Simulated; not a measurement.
**L1₂ (Cu3Au-type) Pd3Fe: cohesive energy by level of theory**

No measured value is used here.

```
level (code)                   value (eV/atom)  cell (Å³/atom)
-----------------------------  ---------------  --------------
LDA                                 ?           13.58
PBE                                 ?           14.71
PBE-D4                           4.55           14.34
r²SCAN-D4                        4.55           14.28
B3LYP (VWN-RPA form)             2.87           15.23
r²SCANh                          4.06           14.36
Hartree–Fock                     0.68           16.50
```

**Question.** Complete the blanks.

**Answer.** 
- LDA, value (eV/atom): 5.46
- PBE, value (eV/atom): 4.11

Free atoms are spin-polarised, in the lowest state found; at levels without +SOC their spin–orbit coupling is left out. Spin-polarised runs: LDA (parallel moments), PBE (parallel moments), PBE-D4 (parallel moments), r²SCAN-D4 (parallel moments), B3LYP (VWN-RPA form) (parallel moments), r²SCANh (parallel moments), Hartree–Fock (parallel moments). B3LYP (VWN-RPA form), r²SCANh, Hartree–Fock: the free atom's electronic state is in doubt. Hartree–Fock: the cell is over a tenth larger than the published one: the level's own overestimate first of all, though another phase or state, or a fault of the published cell, is possible. Each level is taken at its own relaxed cell. Cutoffs and k meshes differ between the levels. The program's density-functional and Hartree–Fock values are scalar-relativistic unless marked +SOC, with PAW data made under PBE.
